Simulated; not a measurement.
Base system: MgS in the rock salt structure (space group Fm-3m, No. 225).

```
CELL_PARAMETERS angstrom
      0.00000     2.56462     2.56462
      2.56462     0.00000     2.56462
      2.56462     2.56462     0.00000
ATOMIC_POSITIONS crystal
  Mg 0.00000 0.00000 0.00000
  S  0.50000 0.50000 0.50000
```

Calculations: LDA/PAW, scalar-relativistic without spin-orbit coupling.

Base values:

* **Smallest direct gap**: 3.83 eV

One thing is altered: the cell is scaled by 0.9950 in all directions, atoms relaxed at fixed cell.

Task: What does the calculation give for the mean deformation potential ΔEg/Δln V of the fundamental gap (indirect, Γ to X) and smallest direct gap after the change?

Result: The mean deformation potential ΔEg/Δln V of the fundamental gap (indirect, Γ to X) amounts to -2.0 eV; the smallest direct gap grows by 0.125 eV, from 3.83 eV to 3.95 eV.

The cells carry an imposed strain or load. No phonon test of stability was made.
